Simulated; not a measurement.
System: rutile NiF2. Method: HSE06 (plane waves, PAW).

Input file:

Input:
```yaml
crystal:
  lattice:
    - [4.6761199609, 0.0, 0.0]
    - [0.0, 4.6761199609, 0.0]
    - [0.0, 0.0, 3.0920663378]
  atoms:
    - { symbol: Ni, position: [0.0, 0.0, 0.0], spin: 2.0 }
    - { symbol: Ni, position: [0.5, 0.5, 0.5], spin: 2.0 }
    - { symbol: F, position: [0.3042095541, 0.3042095541, 0.0], spin: 0.0 }
    - { symbol: F, position: [0.8042095541, 0.1957904459, 0.5], spin: 0.0 }
    - { symbol: F, position: [0.1957904459, 0.8042095541, 0.5], spin: 0.0 }
    - { symbol: F, position: [0.6957904459, 0.6957904459, 0.0], spin: 0.0 }
basis:
  ecutwfc: 460
  ecutrho_ratio: 4
  xc_grid: 2
kpoints:
  mp_grid: { grid: [6, 6, 8] }
hamiltonian:
  xc: hse06
  dispersion: none
  pseudopotentials: { kind: paw }
scf:
  occupations: { method: fermi_dirac, width: 0.01 }
  convergence: { dr2_threshold: 0.0000000006 }
output:
  forces: true
  stress: true
  eigenvalues: true
magnetization:
  spin_polarized: true
```

The run printed, among other lines:

```
WARN output.stress: scf.exx.energy_threshold = 1e-6 eV is looser than the 6e-8 eV advised for a stress under a hybrid functional (1e-8 eV for each atom of the …
Crystal: 6 atoms, lattice volume = 67.611 Å³
Basis set: ecut = 460 eV, 1503 PW (Γ), exchange–correlation on 72×72×48 points (8 copies of the dense FFT grid, shifted against one another)
Bands: 41, of which v1, the nominal top of the filled ones, is band 32 counted from 1 (31 counted from 0)
Symmetry: 16 space group operations
Space group: P42/mnm (ITA 136), of the structure as read, at distance tolerance 4.1e-5 Å
k-points: 50 of 288
Initial density: superposition of atomic densities (chi_scale 0.1, normalization cell, long waves kept (reshape's long-wave potential 0.02 eV rms))
spin=Collinear: Kerker preconditioning applied to the charge; magnetization (m = ρ↑ − ρ↓) channel mixes plain (no charge-response kernel on spin).
Crystal: 6 atoms, lattice volume = 67.611 Å³
Initial density: handed on by an earlier stage of this run
Crystal: 6 atoms, lattice volume = 67.611 Å³
Crystal: 6 atoms, lattice volume = 67.611 Å³
SCF 4 converged in 5 iterations: F = -14911.219657 eV  dr2 = 8.21e-11
Magnetization: 4.0000 μB (34.0000 up, 30.0000 down)
Free energy (F): -14911.219657 eV
Internal energy: -14911.219657 eV  (E = F + TS)
E sigma→0 (E₀):  -14911.219657 eV
Fermi energy:    7.321775 eV
--- Forces (eV/Å), atoms counted from 1 ---
  atom   1  Ni     0.00000000    -0.00000000     0.00000000
  atom   2  Ni     0.00000000     0.00000000     0.00000000
  atom   3  F     -0.00210997    -0.00210997     0.00000000
  atom   4  F     -0.00210997     0.00210997     0.00000000
  atom   5  F      0.00210997    -0.00210997     0.00000000
  atom   6  F      0.00210997     0.00210997     0.00000000
--- Stress (GPa, compression-positive) ---
        0.034569       0.000000       0.000000
        0.000000       0.034569       0.000000
        0.000000       0.000000       0.023048
  P = ⅓ Tr σ = 0.0307 GPa (0.307 kbar)
```

The PAW data were made under PBE.

The run is spin-polarised with parallel starting moments, which need not be the measured order.

Note: the magnetic order was assumed, not searched for or taken from measurement.

Computing time: around 13 core-minutes (rough).
